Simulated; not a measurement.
End structure of the (100) surface of silicon, 2 pairs of surface atoms bonded, B on one of 4 atoms under the surface, Cl on every dangling bond (bottom of the slab: built like the top, H on every dangling bond, free):

```xyz
48
Lattice="7.7357 0.0000 0.0000 0.0000 7.7357 0.0000 0.0000 0.0000 32.0000" Properties=species:S:1:pos:R:3 pbc="T T T"
Si     0.0000     0.7250     9.6769
Si     0.0000     3.1418     9.6750
Si     3.8679     0.7250     9.6735
Si     3.8679     3.1415     9.6730
Si     1.9347     3.7660    10.8912
Si     1.9353     0.1017    10.8932
Si     5.8010     3.7660    10.8912
Si     5.8005     0.1017    10.8932
Si     1.9336     1.9348    12.3766
Si     1.9332     5.8010    12.1550
Si     5.8022     1.9348    12.3766
Si     5.8025     5.8010    12.1550
Si     3.8679     5.8034    13.5737
Si     3.8679     1.9323    13.7018
Si     0.0000     5.8015    13.5736
Si     0.0000     1.9347    13.7019
Si     3.8679     3.8679    15.0039
Si     3.8679     0.0000    15.0039
Si     0.0000     3.8679    15.0039
Si     0.0000     0.0000    15.0039
Si     5.8018     0.0000    16.3714
Si     5.8018     3.8679    16.3714
Si     1.9339     0.0000    16.3714
Si     1.9339     3.8679    16.3714
Si     5.8388     5.8065    17.7992
Si     5.8428     1.9301    17.6672
Si     1.8970     5.8065    17.7992
Si     1.8930     1.9301    17.6672
Si     0.0000     1.8162    19.0934
Si     0.0000     6.0361    19.2998
Si     3.8679     1.9048    18.9455
Si     3.8679     5.7704    19.1777
B      0.0000     0.1371    20.3117
Si     0.0000     3.8485    20.4034
Si     3.8679     0.0642    20.4002
Si     3.8679     3.7255    20.4397
Si     1.8881     3.0472    21.6178
Si     1.7081     0.6042    21.4224
Si     5.8477     3.0472    21.6178
Si     6.0277     0.6042    21.4224
H      0.0000     0.1937     8.2707
H      0.0000     3.6709     8.2681
H      3.8679     0.1928     8.2677
H      3.8679     3.6722     8.2667
Cl     1.9436     3.6383    23.6022
Cl     1.7821    -0.1813    23.3476
Cl     5.7921     3.6383    23.6022
Cl     5.9536    -0.1813    23.3476
```

Set-up: 48 atoms, 15.8 Å thick at the start with caps and adatoms; mesh 4x4x1; 0.025 eV smearing; dipole correction on; 8 atoms held, the rest relaxed; held to the start's symmetry, so lower structures may exist; spin-polarised, no spin-orbit, no U. The slab shows no gap on its mesh. The starting moment vanished. It is one candidate, not shown to be the stable structure of the face.

Task: Predict the work function of the top face from PBE.

Result: 6.30 eV
